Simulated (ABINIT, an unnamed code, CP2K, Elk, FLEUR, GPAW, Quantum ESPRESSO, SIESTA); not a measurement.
## Code comparison for a sheet of ZrS₂ (3 atoms in the cell)

Self-consistent single point, at a second geometry (lattice scaled in the plane by 0.98). First geometry:

```
ZrS2
1.0
    3.62137     0.00000     0.00000
   -1.81068     3.13620     0.00000
    0.00000     0.00000    16.94733
Zr S
1 2
Cartesian
  0.00000   0.00000   8.47367
  0.00000   2.09080   9.94734
  1.81068   1.04540   6.99999
```

Shared settings, as the unnamed code writes them: kpoints.mp_grid.grid = 6 6 1; scf.occupations.method = gaussian; scf.occupations.width = 0.05 eV. Potentials and cutoffs stand in the table.

```
code                                                                                                                                model  ΔF from the first geometry (meV/atom)  largest force (eV/Å)  gap on the mesh (eV)           cutoff
----------------  -----------------------------------------------------------------------------------------------------------------------  -------------------------------------  --------------------  --------------------  ---------------
FLEUR                                                         PBE, all-electron FLAPW (FLEUR, film geometry), scalar-relativistic valence                                   33.0                 0.458                 0.843  Kmax 4.6 1/bohr
SIESTA            GGA PBE, numerical atomic orbitals DZP, PseudoDojo PBE standard norm-conserving potentials (rewritten from UPF to PSML)                                   26.4                 0.558                 0.632      grid 400 Ry
Elk                                        PBE, all-electron FP-LAPW, Elk's shipped species files, APW+lo basis with extra local orbitals                                   34.7                     –                 0.807       rgkmax 7.5
Quantum ESPRESSO                                                          PBE, PseudoDojo standard norm-conserving (PBE) pseudopotentials                                   32.6                 0.460                 0.834            70 Ry
CP2K                                                              PBE, GPW, DZVP-MOLOPT-SR-GTH basis, GTH-PBE potentials (GTH_POTENTIALS)                                   28.2                 0.399                 0.838      grid 500 Ry
unnamed                                                                                                            PBE, default PAW files                                   32.3                 0.451                 0.839          default
GPAW                                                                                         PBE, GPAW PAW datasets PBE (gpaw-data 1.0.1)                                   30.8                 0.417                     –           600 eV
ABINIT                                                           PBE, norm-conserving pseudopotentials (PseudoDojo nc-sr-05 PBE standard)                                   32.6                 0.460                 0.834            66 Ry
```

A dash marks a value that a program does not give, or that is left out as unsure.

No gap is tabulated for GPAW: it is not read from that output, or partly filled or unconverged empty levels leave it unsure.

Gaps are read on the mesh.

The spread over the programs that give each value: ΔF from the first geometry within 8.3 meV/atom; largest force within 0.159 eV/Å; gap on the mesh within 0.211 eV.

SIESTA and CP2K use small atom-centred bases, whose incompleteness enters pressures, forces and empty levels differently from a plane-wave cutoff. FLEUR and Elk treat all electrons, but the usual bases taken here (sphere radii, linearisation, local orbitals, empty states) were not tested for convergence, so the values are no reference for the others. In the gap, SIESTA (by 0.202) lies more than 0.12 eV from the median of the plane-wave programs. In the force vectors, SIESTA (by 0.103) lies more than 0.08 eV/Å from the median of the plane-wave programs.

The starting cell was generated: these elements placed on a structure prototype, without a prior relaxation; it need not be a known phase or ordering of this composition. Its lattice was rescaled in the plane by a random factor within 2.5 % of one. For this run, on top of that: lattice scaled in the plane by 0.98.

Keys are those of the unnamed code.
